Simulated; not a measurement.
A structure of rock-salt NbN (0 0 1) on rock-salt PbS (0 0 1) (film strained to the substrate, started from cuts of the bulks and a machine-learned relaxation; slabs Pb6S6 and N12Nb12, which can lie off the formulas) off equilibrium:

```xyz
36
Lattice="4.2486 0.0000 0.0303 0.0000 4.2486 -0.0190 1.9945 1.9871 33.2831" Properties=species:S:1:pos:R:3 pbc="T T T"
Pb     4.3732     4.1951     4.9237
Pb     2.3267     1.9172     2.0655
Pb     4.2898     4.2104    10.8052
Pb     2.1978     2.0857     7.9120
Pb     3.9355     4.2850    16.7005
Pb     2.0743     2.1022    13.8009
S      2.2346     2.0857     4.7194
S      4.4850     3.6715     1.0038
S      2.1659     2.0850    10.8570
S      4.3223     4.2104     7.7209
S      1.7108     2.2108    17.1934
S      4.2274     4.2243    13.8732
N      3.4580     4.4836    22.2588
N      5.6275     2.3590    22.1999
N      5.6126     4.4790    20.2027
N      3.4928     2.3541    20.2232
N      3.3657     4.5073    26.9854
N      5.5126     2.3694    26.9404
N      5.5079     4.4978    24.9714
N      3.3660     2.3736    24.9917
N      3.3285     4.5454    31.6208
N      5.3957     2.4711    31.6139
N      5.4460     4.5777    29.7349
N      3.2929     2.4280    29.7512
Nb     5.5805     4.4845    22.4973
Nb     3.5006     2.3609    22.5333
Nb     3.4923     4.4779    20.0538
Nb     5.6072     2.3558    19.8446
Nb     5.4903     4.4918    27.3223
Nb     3.3951     2.3820    27.3474
Nb     3.3856     4.4973    24.6415
Nb     5.4870     2.3723    24.5995
Nb     5.4509     4.5984    32.0685
Nb     3.2773     2.4255    32.0682
Nb     3.3207     4.5551    29.4221
Nb     5.4168     2.4509    29.3833
```

The numbers are results of PBE (plane waves to 420 eV, PAW), not measurements. No spin–orbit coupling; the runs are not spin-polarised. Its k-point mesh 7×7×1, Fermi–Dirac width 0.05 eV.

What forces act on the atoms (eV/Å, in the order given), and what is the pressure?


| atom | Fx | Fy | Fz |
|---|---|---|---|
| Pb1 | -0.004 | -0.021 | -0.124 |
| Pb2 | -0.052 | -0.203 | -1.863 |
| Pb3 | -0.012 | 0.005 | 0.207 |
| Pb4 | 0.002 | 0.000 | -0.313 |
| Pb5 | 0.071 | -0.027 | 1.075 |
| Pb6 | -0.039 | 0.012 | -0.042 |
| S7 | -0.051 | 0.139 | 1.377 |
| S8 | 0.048 | 0.074 | -0.275 |
| S9 | 0.001 | 0.002 | 0.163 |
| S10 | 0.004 | 0.009 | 0.108 |
| S11 | -0.122 | 0.024 | 0.268 |
| S12 | 0.035 | -0.007 | -0.549 |
| N13 | 0.034 | 0.011 | 0.098 |
| N14 | -0.151 | -0.010 | 0.091 |
| N15 | 0.132 | 0.024 | -0.585 |
| N16 | -0.070 | -0.055 | -0.456 |
| N17 | 0.051 | -0.022 | -0.238 |
| N18 | -0.126 | 0.078 | 0.120 |
| N19 | -0.056 | -0.035 | 0.045 |
| N20 | 0.157 | 0.015 | -0.184 |
| N21 | -0.031 | 0.018 | 0.806 |
| N22 | 0.064 | -0.014 | 0.843 |
| N23 | -0.028 | -0.057 | -0.390 |
| N24 | 0.035 | 0.037 | -0.470 |
| Nb25 | 0.275 | 0.040 | 0.375 |
| Nb26 | -0.419 | -0.065 | 0.310 |
| Nb27 | 0.001 | -0.002 | 0.865 |
| Nb28 | -0.094 | 0.049 | -0.264 |
| Nb29 | 0.045 | 0.148 | 0.086 |
| Nb30 | -0.309 | 0.057 | -0.156 |
| Nb31 | 0.030 | 0.012 | -0.395 |
| Nb32 | 0.303 | -0.012 | 0.071 |
| Nb33 | -0.147 | -0.176 | -0.390 |
| Nb34 | 0.148 | 0.156 | -0.388 |
| Nb35 | 0.089 | -0.120 | -0.168 |
| Nb36 | 0.184 | -0.084 | 0.340 |

Pressure: 1.61 GPa.
